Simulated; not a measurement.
Functionals compared on a 2x2 cell of the clean (100) surface of rock-salt TiN (cut with top plane N + Ti), in the program (plane waves, PAW). The structure was relaxed with PBE; the other rows are single points on it. Cutoff 420 eV (500 eV for r2SCAN).

Host crystal: rock-salt TiN, a metal or without a clear band gap (PBE).

Model: 32-atom slab, 6.5 Å thick at the start (thin: gaps and levels are the slab's own), 5x5x1 mesh, Fermi-Dirac 0.1 eV, dipole correction, 16 atoms held, the rest relaxed; start symmetry kept, larger cells not searched; no spin, no spin-orbit, no U. These notes are the PBE run's.

```json
[
 {"functional": "PBE", "work function of the top face (eV)": "2.82", "rough cost of the single point": "–"},
 {"functional": "RPBE", "work function of the top face (eV)": "2.63", "rough cost of the single point": "about 50 core-seconds (a rough figure)"},
 {"functional": "r2SCAN", "work function of the top face (eV)": "2.72", "rough cost of the single point": "around 100 core-seconds (rough)"}
]
```

The program is a code for electronic structure.
